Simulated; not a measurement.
**PBE against r2SCAN: HgTe, Te → W**

Take HgTe in the zinc blende structure (space group F-43m, No. 216; a = 6.651 Å) as the base.

(Cell as relaxed with PBE.)

Levels (PAW, earlier PAW set): PBE (420 eV, no spin-orbit coupling); r2SCAN (500 eV, scalar-relativistic without spin-orbit coupling).

Each level relaxes its own structure.

```csv
base,PBE,r2SCAN
volume per atom,36.77 Å³,35.50 Å³
lattice parameter a,6.651 Å,6.573 Å
band gap,zero,zero
```

Perturbation: full substitution Te → W, then cell and atoms are relaxed.

| quantity | PBE | r2SCAN |
|---|---|---|
| band gap | zero | zero |
| volume per atom | 26.95 Å³ | 26.20 Å³ |

PBE's volume per atom lies 0.75 Å³ above r2SCAN's (2.9 %); the two agree on the band gap. Neither level is exact; r2SCAN is the comparison here, not a measurement.

Spin-orbit coupling, missing from the scalar runs, can matter with Hg, Te and W. Stability against distortions was not tested. As relaxed here, HgW is a hypothetical phase, not in the database extracts checked. The final runs are not spin-polarised. The zero gap of HgTe is a property of the material, a semimetal with inverted bands.
